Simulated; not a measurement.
Worked example: zone-centre phonon calculation of MgZr (R-3m, 2 atoms in the cell).

Computed with LDA (PW92), default PAW files made with PBE (plane waves).

```
CELL_PARAMETERS angstrom
      1.53750     0.88768     5.54497
     -1.53750     0.88768     5.54497
      0.00000    -1.77536     5.54497
ATOMIC_POSITIONS crystal
  Mg 0.00000 0.00000 0.00000
  Zr 0.50000 0.50000 0.50000
```

Reference input (self-consistent single point, DFT, LDA (PW92), plane waves, default PAW files made with PBE): basis.ecutwfc = 420 eV; kpoints.mp_grid.grid = 12 12 12; hamiltonian.xc = lda; hamiltonian.pseudopotentials = {kind: paw} (the program's default PAW files); scf.occupations.method = fermi_dirac; scf.occupations.width = 0.1 eV. This run's input differs from it in these lines:

```diff
@@ -17,6 +17,5 @@
   occupations: { method: fermi_dirac, width: 0.1 eV }
-output:
-  forces: true
-  eigenvalues: true
-  stress: true
+phonons:
+  method: dfpt
+  qmesh: [1, 1, 1]
```

Log, with long lists cut:

```
SCF iter   1: F=—  HF=-5978.936856 eV  |F-HF|=—  |Δ(HF+E_count)|=         —  Δρ=6.06e-3  dr2=7.69e-3  ethr=1.77e-3  ⟨swp⟩=5.0  Hψ=32920  notcnv=0
all-band conjugate gradients solve this SCF's bands
preconditioner: auto → Kerker (q_TF=auto, 2.418 Å⁻¹)
SCF iter   2: F=—  HF=-5978.931729 eV  |F-HF|=—  |Δ(HF+E_count)|=   5.13e-3  Δρ=3.11e-3  dr2=2.36e-3  ethr=3.49e-5  ⟨swp⟩=2.1  Hψ=15317  notcnv=0
   [... lines left out ...]
SCF iter   6: F=—  HF=-5978.931247 eV  |F-HF|=—  |Δ(HF+E_count)|=   1.14e-8  Δρ=8.80e-6  dr2=4.23e-8  ethr=2.92e-9  ⟨swp⟩=2.0  Hψ=10797  notcnv=0
SCF iter   7: F=—  HF=-5978.931247 eV  |F-HF|=—  |Δ(HF+E_count)|=   6.43e-9  Δρ=1.47e-6  dr2=1.26e-9  ethr=1.92e-10  ⟨swp⟩=2.1  Hψ=8906  notcnv=0
SCF iter   8: F=—  HF=-5978.931247 eV  |F-HF|=—  |Δ(HF+E_count)|=  1.48e-10  Δρ=3.99e-7  dr2=4.71e-11  ethr=5.73e-12  ⟨swp⟩=2.6  Hψ=12353  notcnv=0
SCF iter   9: F=-5978.931247 eV  HF=-5978.931247 eV  |F-HF|=1.82e-12  |Δ(HF+E_count)|=  1.46e-11  Δρ=6.81e-8  dr2=1.56e-12  ethr=1.00e-12  ⟨swp⟩=5.0  Hψ=28821  notcnv=0
SCF 1 converged in 9 iterations: F = -5978.931247 eV  dr2 = 1.56e-12
DFPT response loops at Γ: preconditioner auto → Kerker (q_TF=auto, 2.418 Å⁻¹) (partly filled bands, converged f_vac=0.000) …
Free energy (F): -5978.931247 eV
Internal energy: -5978.889568 eV  (E = F + TS)
E sigma→0 (E₀):  -5978.910408 eV
Entropy (-TS):   -0.041679 eV (-20.839 meV/atom)
Fermi energy:    9.622580 eV
--- Phonons (Γ-DFPT): 4 representative perturbations + reference, on 476 of 1728 k-points (Σ response iterations 12) ---
   [... lines left out ...]
  largest difference from the sums on the solved wave vectors: F 6.98e-1 eV, S 9.57e-4 and C_V 2.58e-4 eV/K
  zero-point energy: 0.033220 eV/cell   skipped modes (ω ≤ 0): 3   left out of the sums: 4.11e-5 of the cell's modes …
```

The self-consistent run converged in 9 iterations. The zero-point energy in the log is not a converged value: it comes from force constants of a single cell (1×1×1), interpolated to other wave vectors. Only the zone-centre frequencies were solved for directly.

Summary of the result:
| Property | Value |
|---|---|
| Free energy E − TS (on the zero of these files) | -5978.9312 eV |
| Fermi level (on the code's own zero) | 9.62 eV |
| Zone-centre frequencies (cm⁻¹; negative means imaginary) | 0, 0, 0, 103, 103, 201 |

The starting cell comes from a database of computed structures (which also holds hypothetical and non-ambient phases and stackings), without a prior relaxation at this level. Its lattice was rescaled by up to half a per cent.

Cost on one core of a shared machine: roughly 3 min.

Keys are those of the program.
